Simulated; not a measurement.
```
CELL_PARAMETERS angstrom
      3.44443     0.00000     0.00000
     -1.72221     2.98296     0.00000
      0.00000     0.00000    28.22177
ATOMIC_POSITIONS crystal
  Be 0.00000 0.00000 0.99996
  S  0.00000 0.00000 0.07512
  Be 0.66667 0.33333 0.10015
  S  0.66667 0.33333 0.17493
  Be 0.33333 0.66667 0.19989
  S  0.33333 0.66667 0.27471
  Be 0.00000 0.00000 0.29985
  S  0.00000 0.00000 0.37501
  Be 0.33333 0.66667 0.40004
  S  0.33333 0.66667 0.47482
  Be 0.66667 0.33333 0.49996
  S  0.66667 0.33333 0.57512
  Be 0.33333 0.66667 0.60014
  S  0.33333 0.66667 0.67492
  Be 0.00000 0.00000 0.70006
  S  0.00000 0.00000 0.77522
  Be 0.33333 0.66667 0.80026
  S  0.33333 0.66667 0.87504
  Be 0.66667 0.33333 0.90000
  S  0.66667 0.33333 0.97482
```

Method: PBE (plane waves to 420 eV, PAW). Scalar-relativistic, without spin–orbit coupling; PBE gaps are too small against experiment. Its k-point mesh 9×9×2, Fermi–Dirac width 0.01 eV.

Question: Which polytype is this, and how does it compare with the cubic form?

Answer: BeS 10H (hcchchchcc), stacking ACBABCBABC, hexagonality 40 %, space group P3m1 (a stacking that need not occur in nature); +2.1 meV/atom against 3C, layer spacing over a = 0.8193 (ideal 0.8165).
